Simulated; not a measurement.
The unstrained crystal here is body-centred cubic gold, a hypothetical phase: at ambient conditions gold is face-centred cubic.

By PBEsol, the system below comes out a metal.

A figure of merit of an interconnect metal is its ballistic conductance per area.

Input:

```xyz
1
Lattice="4.6875 0.0000 0.0000 -2.3437 4.0595 0.0000 2.3437 1.3532 0.9855" Properties=species:S:1:pos:R:3 pbc="T T T"
Au     0.0000     0.0000     0.0000
```

Space group of this cell: R-3m. The cell is strained (lengths along the current scaled by 1.03, ions clamped); by PBEsol its mean pressure is -12.2 GPa.

The current flows along the normal of the first two printed cell vectors, the (111) (indices of the unstrained crystal) plane of the conventional cell. No spin-orbit coupling; the value is a mean over 0.1 eV about the Fermi level.

Task: Compute, with PBEsol, the ballistic conductance per area.

Result: 0.87 × 10¹⁵ S/m² for both spins.
